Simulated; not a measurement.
Functionals compared on F on the 1x1 (100) surface of rock-salt TiC (cut with top plane C + Ti), one in a 2x2 cell, started at the site 'top Ti', in the program (plane waves, PAW). The structure was relaxed with PBE; the other rows are single points on it, each with its references at the same level. Cutoff 420 eV (500 eV for r2SCAN).

Slab: 33 atoms, 6.6 Å thick at the start under the adsorbate (thin: gaps and levels are the slab's own); k 5x5x1, smearing 0.1 eV, dipole-corrected; 16 atoms held, the rest relaxed; symmetry of the start imposed; no spin, no spin-orbit, no U, no dispersion correction. At the end it is bonded to Ti. In PBE it is, or lies within 0.03 eV of, the lowest of the starts that converged. These notes are the PBE run's. Adsorption energies are against ½ F2(g). A negative adsorption energy means that the adsorbate is more stable on the surface than in its reference.

| functional | adsorption energy (eV) | work function of the top face (eV) | change of the work function (eV) | rough cost of the single point |
|---|---|---|---|---|
| PBE | -2.83 | 6.13 | 1.68 | – |
| RPBE | -2.74 | 5.99 | 1.70 | roughly 60 core-seconds |
| r2SCAN | [?] | [?] | [?] | very roughly 100 core-seconds |

Q: Complete the blanks.

A: 
- r2SCAN, adsorption energy (eV): -3.08
- r2SCAN, work function of the top face (eV): 6.28
- r2SCAN, change of the work function (eV): 1.77

The program is a code for electronic structure.
